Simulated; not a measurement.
Start of a relaxation of polar orthorhombic HfO2 with Sn, 48 sites, prepared with a machine-learned potential:

```yaml
crystal:
  lattice:
    - [10.58774, 0.00000, 0.00000]
    - [0.00000, 10.13816, 0.00000]
    - [0.00000, 0.00000, 5.10122]
  atoms:
    - { symbol: Sn, position: [0.27224, 0.37102, 0.27204] }
    - { symbol: Hf, position: [0.26656, 0.86715, 0.26410] }
    - { symbol: Hf, position: [0.76608, 0.36731, 0.26284] }
    - { symbol: Hf, position: [0.76703, 0.86724, 0.26222] }
    - { symbol: Hf, position: [0.48556, 0.36695, 0.76449] }
    - { symbol: Hf, position: [0.48315, 0.86766, 0.76286] }
    - { symbol: Hf, position: [0.98206, 0.36834, 0.76168] }
    - { symbol: Hf, position: [0.98326, 0.86773, 0.76240] }
    - { symbol: Hf, position: [0.23168, 0.13191, 0.76260] }
    - { symbol: Hf, position: [0.23286, 0.63371, 0.76511] }
    - { symbol: Hf, position: [0.73353, 0.13252, 0.76224] }
    - { symbol: Hf, position: [0.73319, 0.63330, 0.76320] }
    - { symbol: Hf, position: [0.01620, 0.13327, 0.25749] }
    - { symbol: Hf, position: [0.01596, 0.63188, 0.26551] }
    - { symbol: Hf, position: [0.51732, 0.13180, 0.26238] }
    - { symbol: Hf, position: [0.51770, 0.63440, 0.26511] }
    - { symbol: O, position: [0.43373, 0.46967, 0.11459] }
    - { symbol: O, position: [0.43216, 0.96822, 0.11335] }
    - { symbol: O, position: [0.93134, 0.46828, 0.11174] }
    - { symbol: O, position: [0.93180, 0.96822, 0.11123] }
    - { symbol: O, position: [0.32111, 0.47059, 0.62280] }
    - { symbol: O, position: [0.31790, 0.96776, 0.61353] }
    - { symbol: O, position: [0.81752, 0.46939, 0.61094] }
    - { symbol: O, position: [0.81826, 0.96859, 0.61212] }
    - { symbol: O, position: [0.06806, 0.03242, 0.61100] }
    - { symbol: O, position: [0.06865, 0.53188, 0.61360] }
    - { symbol: O, position: [0.56763, 0.03191, 0.61282] }
    - { symbol: O, position: [0.56894, 0.53149, 0.61161] }
    - { symbol: O, position: [0.18176, 0.02960, 0.11092] }
    - { symbol: O, position: [0.18123, 0.53059, 0.11421] }
    - { symbol: O, position: [0.68190, 0.03134, 0.11228] }
    - { symbol: O, position: [0.68102, 0.53086, 0.11094] }
    - { symbol: O, position: [0.13967, 0.26599, 0.49306] }
    - { symbol: O, position: [0.13718, 0.76700, 0.50994] }
    - { symbol: O, position: [0.63790, 0.26606, 0.50975] }
    - { symbol: O, position: [0.63749, 0.76678, 0.50967] }
    - { symbol: O, position: [0.10609, 0.25887, 0.98930] }
    - { symbol: O, position: [0.11160, 0.76391, 0.00993] }
    - { symbol: O, position: [0.61215, 0.26602, 0.01034] }
    - { symbol: O, position: [0.61239, 0.76648, 0.00957] }
    - { symbol: O, position: [0.36107, 0.23391, 0.01024] }
    - { symbol: O, position: [0.36208, 0.73438, 0.00886] }
    - { symbol: O, position: [0.85992, 0.23420, 0.00955] }
    - { symbol: O, position: [0.86210, 0.73370, 0.00961] }
    - { symbol: O, position: [0.38954, 0.23354, 0.51267] }
    - { symbol: O, position: [0.38772, 0.73408, 0.50890] }
    - { symbol: O, position: [0.88834, 0.23424, 0.50886] }
    - { symbol: O, position: [0.88736, 0.73385, 0.50981] }
```

All values below come from PBE (plane waves to 420 eV, PAW). Scalar-relativistic, without spin–orbit coupling. Its k-point mesh 2×2×4, Fermi–Dirac width 0.01 eV.

Held fixed: nothing of the cell; free forces relaxed under 0.03 eV/Å.

Problem. What does it relax into, and how much energy is released?

Solution. The energy falls by 0.081 eV, and the end has space group P1.

```yaml
crystal:
  lattice:
    - [10.62608, 0.00748, 0.03485]
    - [0.00716, 10.13651, 0.02404]
    - [0.01679, 0.01210, 5.10731]
  atoms:
    - { symbol: Sn, position: [0.27299, 0.37228, 0.27417] }
    - { symbol: Hf, position: [0.26572, 0.86783, 0.26184] }
    - { symbol: Hf, position: [0.76560, 0.36697, 0.26056] }
    - { symbol: Hf, position: [0.76708, 0.86680, 0.25877] }
    - { symbol: Hf, position: [0.48582, 0.36718, 0.76482] }
    - { symbol: Hf, position: [0.48304, 0.86694, 0.76083] }
    - { symbol: Hf, position: [0.98267, 0.36726, 0.75599] }
    - { symbol: Hf, position: [0.98464, 0.86696, 0.75749] }
    - { symbol: Hf, position: [0.23272, 0.13425, 0.75829] }
    - { symbol: Hf, position: [0.23374, 0.63437, 0.76263] }
    - { symbol: Hf, position: [0.73428, 0.13224, 0.76046] }
    - { symbol: Hf, position: [0.73423, 0.63371, 0.76028] }
    - { symbol: Hf, position: [0.01525, 0.13250, 0.25277] }
    - { symbol: Hf, position: [0.01570, 0.63045, 0.26209] }
    - { symbol: Hf, position: [0.51610, 0.13158, 0.26392] }
    - { symbol: Hf, position: [0.51736, 0.63511, 0.26323] }
    - { symbol: O, position: [0.43544, 0.46870, 0.11811] }
    - { symbol: O, position: [0.43245, 0.96796, 0.11409] }
    - { symbol: O, position: [0.93234, 0.46597, 0.11301] }
    - { symbol: O, position: [0.93186, 0.96673, 0.10914] }
    - { symbol: O, position: [0.31952, 0.46818, 0.62557] }
    - { symbol: O, position: [0.31827, 0.96712, 0.61360] }
    - { symbol: O, position: [0.81720, 0.46818, 0.61156] }
    - { symbol: O, position: [0.81849, 0.96678, 0.61248] }
    - { symbol: O, position: [0.06884, 0.03334, 0.60819] }
    - { symbol: O, position: [0.06866, 0.53353, 0.61570] }
    - { symbol: O, position: [0.56810, 0.03294, 0.61652] }
    - { symbol: O, position: [0.56826, 0.53383, 0.61695] }
    - { symbol: O, position: [0.18161, 0.03015, 0.10879] }
    - { symbol: O, position: [0.18224, 0.53101, 0.11705] }
    - { symbol: O, position: [0.68221, 0.03262, 0.11621] }
    - { symbol: O, position: [0.68228, 0.53310, 0.11404] }
    - { symbol: O, position: [0.13848, 0.26911, 0.48954] }
    - { symbol: O, position: [0.13622, 0.76848, 0.51069] }
    - { symbol: O, position: [0.63715, 0.26821, 0.51299] }
    - { symbol: O, position: [0.63639, 0.76861, 0.50978] }
    - { symbol: O, position: [0.10478, 0.25866, 0.98592] }
    - { symbol: O, position: [0.11283, 0.76480, 0.01070] }
    - { symbol: O, position: [0.61160, 0.26656, 0.01316] }
    - { symbol: O, position: [0.61375, 0.76883, 0.00985] }
    - { symbol: O, position: [0.35948, 0.23483, 0.01595] }
    - { symbol: O, position: [0.36326, 0.73324, 0.01169] }
    - { symbol: O, position: [0.85926, 0.23288, 0.00865] }
    - { symbol: O, position: [0.86346, 0.73159, 0.00901] }
    - { symbol: O, position: [0.38851, 0.23188, 0.51819] }
    - { symbol: O, position: [0.38621, 0.73165, 0.51186] }
    - { symbol: O, position: [0.88720, 0.23192, 0.50774] }
    - { symbol: O, position: [0.88669, 0.73222, 0.50913] }
```
